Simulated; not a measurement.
**KZnF3: energy against volume**

KZnF3 (cubic perovskite, Pm-3m, 13.308 Å³/atom at rest, cube axes along x, y and z) under an equal strain ε along all three axes. PBEsol in a plane-wave DFT program (PAW, default set), 420 eV, 8×8×8 Γ-centred mesh, Fermi-Dirac smearing 0.05 eV; ions are relaxed within the symmetry of each cell.

Here V stands for volume and E for E less E0.

```
volume (Å³/atom)  E less E0 (meV/atom)  pressure (GPa)
----------------  --------------------  --------------
12.603                           10.40            4.95
12.835                            4.54            3.16
13.070                            1.14            1.51
13.308                            0.00            0.01
13.549                            1.05           -1.37
13.793                            4.11           -2.62
14.040                            9.04           -3.76
14.542                               ?               ?
```

Fit E of the 7 rows that show it with the third-order Birch-Murnaghan form, a cubic in V^(-2/3). With u = V^(-2/3) - 0.178, the rows have u = 0.006651, 0.004419, 0.002226, 0.000070, -0.002048, -0.004129, -0.006174. Least squares gives E = 0.014 - 25.4·u + 235593·u² + 456317·u³. Residuals (row less fit): -0.001, -0.002, 0.010, -0.013, 0.000, 0.007, -0.004; standard error 0.011 (degrees of freedom: 3). Its minimum lies at u = 0.000054, so V0 = (0.178054)^(-3/2) = 13.31. There d²E/du² = 471300, so B0 = (4/9) × 13.31^(-7/3) × 471300 × 0.160218 = 79.9 GPa (the last factor turns the table's units into GPa).

Q: Estimate the missing E (V = 14.542); what did the run itself give?

A: u = -0.010152, so E = 0.014 - 25.4 × (-0.010152) + 235593 × (-0.010152)² + 456317 × (-0.010152)³ = 24.075 meV/atom. The calculation gives 24.02 meV/atom, 0.055 meV/atom below the prediction (0.2 % of the range of E in the table). The row lies outside the fitted rows, so this is an extrapolation. From the scatter of the fitted rows alone, a prediction at this place has a standard error of 0.065 meV/atom, so the miss is 0.8 times that.

The primitive cell can neither tilt nor turn polar against its symmetry, as such crystals can under strain. Other structures, which can take over under pressure, weren't tried. Rows are the converged runs of the series near zero and its far end; series whose fitted rows scatter by over a few per cent of the range, as at a crossing or softening among them, aren't shown in this form.
